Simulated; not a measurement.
**A computed series for AlN: response to strain**

Start from AlN in the rock salt structure (space group Fm-3m, No. 225; a = 4.045 Å; a cell from a computed database, its experimental status unchecked). Axes: x, y, z lie along the cube axes.

Strains are applied to the cell and any free atomic positions relax; under biaxial strain the out-of-plane vector relaxes too.

Method: PBEsol, PAW, cutoff 420 eV, no SOC.

```json
[
 {"case": "base", "band gap": "4.55 eV", "volume per atom": "8.27 Å³", "space group": "Fm-3m (No. 225)"},
 {"case": "biaxial strain −4.14 %, plane normal [001], relaxed out of plane", "band gap": "4.56 eV", "volume per atom": "7.87 Å³", "space group": "I4/mmm (No. 139)"},
 {"case": "isotropic strain −1.17 %", "band gap": "4.89 eV", "volume per atom": "7.99 Å³", "space group": "Fm-3m (No. 225)"},
 {"case": "uniaxial strain ε_yy = +5.02 %", "band gap": "3.76 eV", "volume per atom": "8.69 Å³", "space group": "I4/mmm (No. 139)"},
 {"case": "tensor shear ε_yz = +0.74 %", "band gap": "4.36 eV", "volume per atom": "8.27 Å³", "space group": "Immm (No. 71)"},
 {"case": "tensor shear ε_yz = −2.97 %", "band gap": "3.40 eV", "volume per atom": "8.27 Å³", "space group": "Immm (No. 71)"},
 {"case": "tensor shear ε_xy = −2.89 %", "band gap": "3.44 eV", "volume per atom": "8.27 Å³", "space group": "Immm (No. 71)"}
]
```

No phonon test of stability was made. This is not the structure that AlN has at room temperature and ambient pressure.
